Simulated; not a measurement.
# Response to strain in AlP

The reference is AlP in the zinc blende structure (space group F-43m, No. 216; a = 5.508 Å). Axes: x, y, z lie along the cube axes.

Strains are applied to the cell and any free atomic positions relax.

Levels (PAW): PBE (420 eV, no spin-orbit coupling); r2SCAN (500 eV, no spin-orbit coupling); HSE06 (420 eV, no spin-orbit coupling); PBE+SOC (420 eV, spin-orbit coupling included).

Band gaps by level, all at the geometries relaxed with PBE:

```tsv
case	PBE	r2SCAN	HSE06	PBE+SOC
base	1.63 eV	1.96 eV	2.31 eV	1.61 eV
isotropic strain −4.11 %	1.37 eV	1.70 eV	…	1.34 eV
uniaxial strain ε_xx = −1.24 %	1.53 eV	1.85 eV	…	1.52 eV
uniaxial strain ε_xx = −0.29 %	1.61 eV	…	2.29 eV	1.59 eV
uniaxial strain ε_zz = −1.97 %	1.47 eV	1.78 eV	2.14 eV	1.46 eV
strain tensor (xx, yy, zz, yz, xz, xy) = (+0.04, −0.80, −0.25, −0.41, −0.59, −0.83) %	1.48 eV	1.80 eV	…	1.47 eV
```

### Question
Complete the table.

### Answer

- isotropic strain −4.11 %, HSE06: 2.05 eV
- uniaxial strain ε_xx = −1.24 %, HSE06: 2.21 eV
- uniaxial strain ε_xx = −0.29 %, r2SCAN: 1.93 eV
- strain tensor (xx, yy, zz, yz, xz, xy) = (+0.04, −0.80, −0.25, −0.41, −0.59, −0.83) %, HSE06: 2.16 eV

Single points use the geometry relaxed with PBE. HSE06 gaps are upper bounds (no full band path). The spin-orbit shifts are approximate. No phonon test of stability was made.
